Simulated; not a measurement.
Worked example: self-consistent single point of a (001) slab of AlCr2C (cut from a parent of space group no. 194; 8 atoms in the cell).

Level of theory: PBE, harder PAW files (source: dft) (plane waves).

```xyz
8
Lattice="2.8251 0.0000 0.0000 -1.4125 2.4466 0.0000 0.0000 0.0000 21.5295" Properties=species:S:1:pos:R:3 pbc="T T T"
Al     1.3686     0.9218     7.1767
Al     0.0670     1.5888    13.4905
Cr    -0.0071     1.6447     9.0258
Cr     1.3883     0.8239    11.2927
Cr     1.3403     0.7425    15.4347
Cr     0.0650     1.5835     4.8757
C     -0.0374     0.0309    10.2355
C      0.0529     0.0038    16.5997
```

Reference input (self-consistent single point, DFT, PBE, plane waves, default PAW files): kpoints.mp_grid.grid = 9 9 1; hamiltonian.xc = pbe; hamiltonian.pseudopotentials = {kind: paw} (the program's default PAW files); scf.occupations.method = cold; scf.occupations.width = 0.136 eV; efield.axis = 3; efield.dipole_correction = true. This run's input differs from it in these lines:

```diff
@@ -21,2 +21,3 @@
     kind: paw
+    source: dft
 efield:
```

Output (repeated stretches shortened):

```
SCF iter   1: F=—  HF=-18887.862025 eV  |F-HF|=—  |Δ(HF+E_count)|=         —  Δρ=2.43e-1  dr2=3.44e2  ethr=3.10e-3  p=-0.003 e·Å  D=-4.17e-3 V/Å  ΔV_dip=0.09 eV  dr2_dipole=3.12e2  V_vac-E_F(+/−)=5.85/5.73 eV  ⟨swp⟩=9.1  Hψ=10078  notcnv=0
all-band conjugate gradients solve this SCF's bands
efield: sawtooth ramp at fractional position 0.9487 (placed from the atoms, in the widest stretch of the axis that holds none …
   [... lines left out ...]
WARN: efield: at this solve's end the planar-averaged density reaches 1.67e-3 e/Å³ inside the ramp window [0.9023, 0.0952] (bound 1e-5 e/Å³) …
SCF 1 converged in 13 iterations: F = -18870.850176 eV  dr2 = 6.00e-8
Stability not checked (fill_not_monotonic)
Free energy (F): -18870.850176 eV
Internal energy: -18870.843756 eV  (E = F + TS)
E sigma→0 (E₀):  -18870.848036 eV
Entropy (-TS):   -0.006420 eV (-0.802 meV/atom)
Fermi energy:    6.983932 eV
Dipole field:    D = -0.043982 V/Å  (p = -0.036169 e·Å, saw-weighted, corrected)
Work function:   Φ+ = withheld (plateau slope 3.1e-2 eV/Å)   Φ− = withheld (plateau slope 1.4e-1 eV/Å)
Levels:          The Fermi level and band energies are counted from a zero that moves with the ramp; work functions are not
   [... lines left out ...]
  atom   2  Al    -0.35504641     0.07897201    -1.51185061
  atom   3  Cr    -0.29983179     0.29367268     3.12394903
  atom   4  Cr    -0.00110426     0.11752566    -0.03575304
  atom   5  Cr     0.36505866     0.11643289     4.16007258
  atom   6  Cr    -0.11137377     0.10668079     0.84071584
  atom   7  C      0.32520603    -0.27930765    -0.96529708
  atom   8  C     -0.14040759    -0.10565967    -3.02027655
```

The run converged in 13 iterations. Against the reference run the largest force moves little (4.181 to 4.178 eV/Å). The full log also holds: “WARN basis.ecutwfc = 930 eV, the default”.

The starting cell comes from a database of computed structures (which also holds hypothetical and non-ambient phases and stackings), without a prior relaxation at this level. The slab is cut from that crystal, and its faces are unrelaxed. Its atoms were displaced at random. Spin polarisation is off. Forces in this geometry exceed 1 eV/Å.

Cost on one core of a shared machine: roughly 2 min.

Keys are those of the program.
